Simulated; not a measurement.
Defect: O vacancy in orthorhombic SrSnO3, charge state +2. The step: one O atom jumps into the vacancy from a nearby O site; the atom moves 2.65 Å along (-0.25, 0.26, 0.11) of the unit cell; the moving atom starts with neighbours Sn at 2.05, Sn at 2.14; Sr at 2.64 Å and ends with Sn at 2.05, Sn at 2.16; Sr at 2.51, Sr at 2.63 Å. DFT values are from the program (plane-wave PAW, 420 eV unless said) in a cell of 80 host sites, spin-restricted, static, with no finite-size correction. The charge state is imposed; whether it is stable for some Fermi level was not computed. Forms of the defect that were not tried may lie lower. The start lies 0.084 eV above the lowest site run (PBE). For the PBE band: the program found a first-order saddle point.

| Level | Forward barrier (eV) | Cost of the band or of the saddle's single point |
|---|---|---|
| CHGNet universal potential (has no charge state), its own band | 0.62 | - |
| PBE, one k-point at (0.250, 0.250, 0.250), band relaxed | 0.52 | very roughly 90 core-minutes |
| PBE, a 2×2×2 k-point mesh shifted by half a step, same geometries | 0.52 | very roughly 3 core-minutes |
| r2SCAN at 500 eV, one k-point at (0.250, 0.250, 0.250), same geometries | 0.54 | about 110 core-seconds (a rough figure) |

The program is an electronic-structure code.
